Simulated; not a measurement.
## ScF3: pressure series

The parent structure is ScF3 in the ReO3 type structure (space group Pm-3m, No. 221; a = 4.020 Å).

Cell and atoms are relaxed at each pressure.

Level of theory: Kohn–Sham DFT with the PBEsol functional, run with PAW and 420 eV plane waves, without spin-orbit coupling.

Candidates:
(a) pressure 3 GPa
(b) pressure 10 GPa
(c) pressure 7.5 GPa

Base values:

```
Quantity    Value
--------  -------
Band gap  6.26 eV
```

Question: Order them by band gap, lowest first.

Answer: (a) pressure 3 GPa (6.41 eV), (c) pressure 7.5 GPa (6.60 eV), (b) pressure 10 GPa (6.70 eV)

Load acts through the strain it causes; cell and atoms are relaxed under it. Whether these cells are dynamically stable was not tested. All cells under pressure kept the cubic Pm-3m symmetry, which forbids tilts of the ScF6 octahedra. Real ScF3 turns rhombohedral by such tilts at lower pressures than these, so the gaps are those of a hypothetical compressed cubic phase. The base started in R32 and relaxed to Pm-3m at this level. The final runs are not spin-polarised.
